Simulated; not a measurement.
Starting geometry of a relaxation of a model of amorphous Si₂₆O₃₆C₈, as a machine-learned potential (CHGNet) left it. It is a model cell: composition and starting density were chosen by hand, and all elements were melted together.

```
CELL_PARAMETERS angstrom
     10.26784     0.00000     0.00000
      0.00000    10.26784     0.00000
      0.00000     0.00000    10.26784
ATOMIC_POSITIONS crystal
  Si 0.76260 0.77242 0.93069
  Si 0.99942 0.32063 0.38728
  Si 0.54489 0.47749 0.52453
  Si 0.39060 0.12133 0.14061
  Si 0.97915 0.35873 0.15547
  Si 0.24880 0.10021 0.56774
  Si 0.30964 0.75684 0.27975
  Si 0.10174 0.23627 0.92324
  Si 0.09833 0.15757 0.24398
  Si 0.82146 0.84545 0.49765
  Si 0.01194 0.39563 0.69216
  Si 0.63346 0.41112 0.25869
  Si 0.41839 0.71350 0.87384
  Si 0.20689 0.50508 0.86261
  Si 0.78228 0.60023 0.66600
  Si 0.40547 0.98843 0.69877
  Si 0.74209 0.06271 0.04811
  Si 0.07873 0.95045 0.36143
  Si 0.58613 0.12196 0.27679
  Si 0.84044 0.59057 0.15644
  Si 0.03992 0.74096 0.98871
  Si 0.24360 0.96300 0.94198
  Si 0.27219 0.80980 0.64937
  Si 0.53380 0.89065 0.43004
  Si 0.61713 0.19758 0.72145
  Si 0.59773 0.25789 0.00791
  O  0.85533 0.70552 0.56646
  O  0.90097 0.10880 0.04487
  O  0.34991 0.57007 0.84311
  O  0.93679 0.88170 0.39246
  O  0.69568 0.50415 0.56800
  O  0.89498 0.49912 0.71729
  O  0.87421 0.05318 0.71242
  O  0.00765 0.27748 0.80012
  O  0.68181 0.82885 0.42084
  O  0.11340 0.61823 0.92370
  O  0.19686 0.36609 0.94336
  O  0.12628 0.87328 0.00018
  O  0.89274 0.46407 0.06699
  O  0.34636 0.98956 0.06165
  O  0.54913 0.04953 0.41390
  O  0.14983 0.47384 0.71518
  O  0.60632 0.39148 0.10193
  O  0.14464 0.99026 0.50727
  O  0.65983 0.26215 0.31347
  O  0.72274 0.92465 0.96910
  O  0.53077 0.06388 0.76213
  O  0.44384 0.83748 0.31029
  O  0.25985 0.17831 0.21497
  O  0.74857 0.52186 0.26836
  O  0.47274 0.62219 0.55487
  O  0.91850 0.77877 0.89454
  O  0.43191 0.72409 0.03817
  O  0.52773 0.47007 0.36432
  O  0.30298 0.55807 0.10988
  O  0.00815 0.33083 0.54594
  O  0.44268 0.21853 0.02508
  O  0.62308 0.29528 0.85534
  O  0.17905 0.84783 0.29138
  O  0.18578 0.10384 0.88818
  O  0.74745 0.68162 0.06418
  O  0.69975 0.03532 0.20032
  C  0.32202 0.86416 0.81509
  C  0.51097 0.72224 0.62992
  C  0.45200 0.84549 0.58547
  C  0.00462 0.19113 0.07722
  C  0.78027 0.11696 0.71262
  C  0.34481 0.66978 0.12267
  C  0.68969 0.68941 0.79125
  C  0.55831 0.70739 0.76236
```

These are PBE, scalar-relativistic without spin-orbit coupling (plane waves to 420 eV, PAW) values and carry that method's errors. Sampling: the zone centre alone; Fermi-Dirac width 0.02 eV; no spin polarisation. The cell is held.

Cut-offs for bonds: Si-Si 2.60 Å, Si-O 2.04 Å, Si-C 2.19 Å, O-O 1.58 Å, O-C 1.64 Å, C-C 1.78 Å. Two cations that share two anions don't count as bonded, nor two that share one unless they lie closer than Si-Si 2.38 Å, Si-C 2.00 Å, C-C 1.63 Å.

### Question
What does the relaxation do?

### Answer
The energy falls by 96 meV/atom in 32 steps, and the largest force component goes from 2.85 to 0.025 eV/Å. The calculation finished and met its thresholds. Stress components of up to 4.4 GPa stay. Mean coordination at one set of cut-offs (metal atoms count anions alone where O, N, F or Cl are present): Si 3.69 to 3.77, O 1.94 to 2.00, C 3.25 to 3.25. A later run seeded with moments lost them.

### Question
Which 6 atoms move most, and how (Å, apart from the cell's own change and a common shift)?

### Answer

```json
[
 {"atom": "O33", "dx": "-0.83", "dy": "-0.39", "dz": "-1.40"},
 {"atom": "Si7", "dx": "0.16", "dy": "0.89", "dz": "-0.59"},
 {"atom": "C67", "dx": "-0.18", "dy": "-0.48", "dz": "-0.30"},
 {"atom": "O47", "dx": "-0.17", "dy": "0.33", "dz": "-0.39"},
 {"atom": "O55", "dx": "0.15", "dy": "0.22", "dz": "0.44"},
 {"atom": "O40", "dx": "-0.18", "dy": "-0.19", "dz": "0.43"}
]
```
